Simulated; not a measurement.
Base system: AlAs in the zinc blende structure (space group F-43m, No. 216; a = 5.678 Å).

The values are results of r2SCAN (PAW, no spin-orbit coupling), not measurements.

For the base:

Gap between the host's bands: 1.82 eV

It is then changed as follows: 0.0915 electrons added to each cell, a density of 2.0×10^21 cm⁻³, with a uniform compensating background at fixed cell and a 300 K Fermi–Dirac width.

Q: How does this affect the gap between the host's bands and Fermi level from band edge?

A: The gap between the host's bands drops by 0.03 eV (1.82 eV → 1.79 eV); the Fermi level relative to the doped band's edge (positive inside the band; to 0.05 eV) comes out as +0.60 eV.

Carriers are added with a uniform compensating background; total energy and stress of such cells depend on the potential's zero and are not compared; many-body gap narrowing is missing at this level. Stability against distortions was not tested.
